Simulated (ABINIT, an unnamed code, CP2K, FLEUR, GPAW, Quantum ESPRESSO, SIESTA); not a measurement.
## Code comparison for CoAl (P1, 2 atoms in the cell)

Self-consistent single point, at a second geometry (lattice scaled by 0.98). First geometry:

```yaml
crystal:
  lattice:
    - [2.86000, 0.00000, 0.00000]
    - [0.00000, 2.86000, 0.00000]
    - [0.00000, 0.00000, 2.86000]
  atoms:
    - { symbol: Al, position: [0.49913, 0.50152, 0.49022] }
    - { symbol: Co, position: [0.00087, 0.99848, 0.00978] }
```

Shared settings, as the unnamed code writes them: kpoints.mp_grid.grid = 8 8 8; scf.occupations.method = gaussian; scf.occupations.width = 0.136 eV. Potentials and cutoffs stand in the table.

| code | model | ΔF from the first geometry (meV/atom) | pressure (GPa) | largest force (eV/Å) | cutoff |
|---|---|---|---|---|---|
| Quantum ESPRESSO | PBE, PSlibrary PAW (PBE) pseudopotentials | 20.7 | 10.45 | 0.497 | 50 Ry |
| ABINIT | PBE, norm-conserving pseudopotentials (PseudoDojo nc-sr-05 PBE standard) | 19.0 | 10.66 | 0.490 | 48 Ha |
| CP2K | PBE, GPW, DZVP-MOLOPT-SR-GTH basis, GTH-PBE potentials (GTH_POTENTIALS) | 11.0 | 8.75 | 0.497 | grid 600 Ry |
| FLEUR | PBE, all-electron FLAPW (FLEUR), scalar-relativistic valence | – | – | 0.505 | Kmax 4 1/bohr |
| GPAW | PBE, GPAW PAW datasets PBE (gpaw-data 1.0.1) | 24.8 | 12.12 | 0.500 | 800 eV |
| unnamed code | PBE, default PAW files | 19.3 | 10.68 | 0.485 | default |
| SIESTA | GGA PBE, numerical atomic orbitals DZP, PseudoDojo PBE standard norm-conserving potentials (rewritten from UPF to PSML) | 12.6 | 9.34 | 0.501 | grid 300 Ry |

For Quantum ESPRESSO (by 0.7 GPa) the energy change implies a higher mean pressure, against the two pressures, than for the other programs: a sign of finite-basis (Pulay) stress.

A dash marks a value that a program does not give, or that is left out as unsure.

On the unnamed code's run: spin polarisation is off.

The spread over the programs that give each value: ΔF from the first geometry within 13.8 meV/atom; pressure within 3.37 GPa; largest force within 0.020 eV/Å.

CP2K and SIESTA use small atom-centred bases, whose incompleteness enters pressures, forces and empty levels differently from a plane-wave cutoff. FLEUR treats all electrons, but the usual bases taken here (sphere radii, linearisation, local orbitals, empty states) were not tested for convergence, so the values are no reference for the others. The unnamed code's pressure is given at a fixed set of plane waves, as the other plane-wave codes print theirs; with its correction for the finite basis it is 10.80 GPa. In the pressure, CP2K (by 1.91), GPAW (by 1.45) and SIESTA (by 1.32) lie more than 1 GPa from the median of the plane-wave programs.

The starting cell has typed, rounded lattice constants, without a prior relaxation at this level. Its atoms were displaced at random from the sites of space group no. 221. For this run, on top of that: lattice scaled by 0.98.

Left out of this page: Elk (not drawn, or without a comparable value).

Keys are those of the unnamed code.
